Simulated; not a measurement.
## Ta: response to strain

Base system: Ta in the bcc (W type) structure (space group Im-3m, No. 229; a = 3.306 Å; relaxed with 0.1 eV smearing). Axes: x, y, z lie along the cube axes.

Strains are applied to the cell and any free atomic positions relax; under biaxial strain the out-of-plane vector relaxes too.

Level of theory: r2SCAN, no spin-orbit coupling.

Candidates:
(a) biaxial strain −0.50 %, plane normal [001], relaxed out of plane
(b) biaxial strain −1.50 %, plane normal [001], relaxed out of plane
(c) biaxial strain −2.00 %, plane normal [001], relaxed out of plane
(d) biaxial strain −3.00 %, plane normal [001], relaxed out of plane
(e) biaxial strain −1.00 %, plane normal [001], relaxed out of plane

Notes on the quantities. energy relative to the base: free energy F.

Problem. Order them by energy relative to the base, highest first, and estimate each energy in meV/atom.

Solution. (d) biaxial strain −3.00 %, plane normal [001], relaxed out of plane (+26 meV/atom), (c) biaxial strain −2.00 %, plane normal [001], relaxed out of plane (+11 meV/atom), (b) biaxial strain −1.50 %, plane normal [001], relaxed out of plane (+6.3 meV/atom), (e) biaxial strain −1.00 %, plane normal [001], relaxed out of plane (+2.7 meV/atom), (a) biaxial strain −0.50 %, plane normal [001], relaxed out of plane (+0.7 meV/atom)

Stability against distortions was not tested. All final runs are without spin polarisation.
